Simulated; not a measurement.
## Point defect S on the N site (broken-bond start) in wurtzite GaN

Computed with PBE, PAW (plane waves to 420 eV). Cell: 96 sites, 3×2×2; final energies on a 2×2×2 shifted mesh. Sites at the start: the N site; started 0.95 Å off site, one bond broken. Energies of charged states are corrected for periodic images (point charge plus alignment at distant sites). Dielectric constants: PBE linear response of the host. Host gap at this level: 1.71 eV. These values are not converged in cell size to better than tenths of an eV. Levels are measured in PBE's own, too narrow, gap. Spin–orbit coupling is left out. Each state is the lowest found from its start.

Formation energies E_f are given with the Fermi level at the valence-band maximum. Chemical conditions: Ga-rich (Δμ(N) = -0.88 eV, Δμ(S) = -1.33 eV, bounded by GaS (P6_3/mmc); only phases computed here count, gases as isolated molecules at 0 K); N-rich (Δμ(N) = 0.00 eV, Δμ(S) = -0.54 eV, bounded by Ga2S3 (Cc); only phases computed here count, gases as isolated molecules at 0 K). Reference phases: N: N2 molecule in a box, S: S8 molecule in a box.

```tsv
charge	moment (μB)	largest move off a lattice site (Å)	image correction with alignment (eV)	E_f, Ga-rich (eV)	E_f, N-rich (eV)
+1	not spin-polarised	0.34	0.27	-0.04	0.05
0*	quenched	0.34	–	–	–
−1*	not spin-polarised	0.34	–	–	–
```

* At this level the carrier isn't localised at the defect: at charge 0 electrons occupy the conduction band; at charge −1 electrons occupy the conduction band. Such a state is shallow or no state of the defect, and this cell gives it no level.

Starting moments that weren't kept: charge 0 began with 1 μB and ended with 0.0.

No other site or start that was run ended lower by more than 0.1 eV.

Flagged in the runs: a doubtful potential alignment, a host whose relaxation on this sampling wasn't shown to rest, a strain field that reaches the edge of the cell.
